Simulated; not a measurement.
Base system: KF in the rock salt structure (space group Fm-3m, No. 225; a = 5.421 Å). Axes: x, y, z lie along the cube axes.

Computed with plane-wave PAW DFT at the PBE level (unnamed code 420 eV), without spin-orbit coupling.

Strains are applied to the cell and any free atomic positions relax.

One change was made to it. Results:

The electron mass changes from 0.55 mₑ (at Γ) to 0.57 mₑ along z, 0.54 mₑ across (at Γ); the pressure (mean of the normal stresses, compression positive) goes from zero to 10.3 kbar; the valence-band top at Γ (three highest levels, from the VBM) goes from 0.00, 0.00, 0.00 eV to 0.00, -0.05, -0.05 eV; the energy grows by 3.8 meV/atom.

### Question
Name the change that was made.
(A) uniaxial strain ε_zz = −3.00 %
(B) uniaxial strain ε_zz = −1.50 %
(C) uniaxial strain ε_zz = +0.50 %

### Answer
A, uniaxial strain ε_zz = −3.00 %. For comparison, the electron mass in the other runs: uniaxial strain ε_zz = +0.50 % gives 0.55 mₑ (at Γ); uniaxial strain ε_zz = −1.50 % gives 0.55 mₑ (at Γ).

The levels and masses belong to the bands next to the band gap. Masses are band curvatures over ±0.01 Å⁻¹ around the edge. Whether these cells are dynamically stable was not tested.
